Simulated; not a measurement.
## Hypothetical rock salt PdGe: thickness series

Base system: PdGe in the rock salt structure (space group Fm-3m, No. 225; a = 5.2145 Å; a hypothetical phase, not in the database extracts checked). Axes: x, y, z lie along the cube axes.

Free-standing slabs (2 atom(s) a layer) normal to the z axis with 15 Å of vacuum; in-plane cell held at bulk.

Method: Kohn–Sham DFT with the PBE functional, run with PAW and 420 eV plane waves, spin-orbit coupling left out.

Notes on the quantities. layer's space group: with vacuum.

```csv
change,thickness between the outermost nuclei,layer's space group,shortest interatomic distance
base,–,–,2.607 Å
1 layer,–,P4/mmm (No. 123),2.607 Å
2 layers,2.91 Å,P4/nmm (No. 129),2.524 Å
3 layers,5.24 Å,P4/mmm (No. 123),2.551 Å
4 layers,8.14 Å,P4/nmm (No. 129),2.442 Å
5 layers,10.97 Å,P4/mmm (No. 123),2.460 Å
6 layers,13.22 Å,P4/nmm (No. 129),2.432 Å
7 layers,16.47 Å,P4/mmm (No. 123),2.455 Å
```

No phonon test of stability was made. The final runs are not spin-polarised.
